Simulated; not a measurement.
Starting structure for a constructed model of the (110) surface of bcc Ta, a layer of Ni in place of the third plane (bottom of the slab: a bare face, its two planes held).

```yaml
crystal:
  lattice:
    - [2.87436, 0.00000, 0.00000]
    - [-0.95812, 2.70998, 0.00000]
    - [0.00000, 0.00000, 27.50000]
  atoms:
    - { symbol: Ta, position: [0.50000, 0.50000, 0.29668] }
    - { symbol: Ta, position: [0.00000, 0.00000, 0.38202] }
    - { symbol: Ta, position: [0.50000, 0.50000, 0.46737] }
    - { symbol: Ni, position: [0.00000, 0.00000, 0.54267] }
    - { symbol: Ta, position: [0.50000, 0.50000, 0.61798] }
    - { symbol: Ta, position: [0.00000, 0.00000, 0.70332] }
```

The numbers are results of PBE (plane waves to 420 eV, PAW), not measurements.

Set-up: 6 atoms, 11.2 Å thick at the start; mesh 14x14x1; 0.1 eV smearing; dipole correction on; 2 atoms held, the rest relaxed; held to the start's symmetry, so lower structures may exist; spin-polarised, no spin-orbit, no U. Held atoms (counted from 1): 1, 2.

**Question.** Which atoms move most when this structure relaxes, how far, and what energy is gained?

**Answer.** the energy falls by 0.11 eV. The run ends with a moment of 0.0 μB a cell. In PBE it is, or lies within 0.01 eV a 1x1 cell of, the lowest of the 2 structures of its composition computed so far; larger cells were not tried. Moves over a fifth of the largest (Å, atoms counted from 1):

```csv
atom,Δx,Δy,Δz
Ta6,0.00,0.00,-0.37
Ta5,0.00,0.00,-0.24
Ni4,0.00,0.00,-0.14
```

Path of the relaxation:

```json
[
 {"step": "1", "E − E_final (eV)": "0.114", "largest force component (eV/Å)": "0.747"},
 {"step": "2", "E − E_final (eV)": "0.056", "largest force component (eV/Å)": "0.689"},
 {"step": "3", "E − E_final (eV)": "0.002", "largest force component (eV/Å)": "0.130"},
 {"step": "4", "E − E_final (eV)": "0.000", "largest force component (eV/Å)": "0.011"},
 {"step": "5", "E − E_final (eV)": "0.000", "largest force component (eV/Å)": "0.011"}
]
```
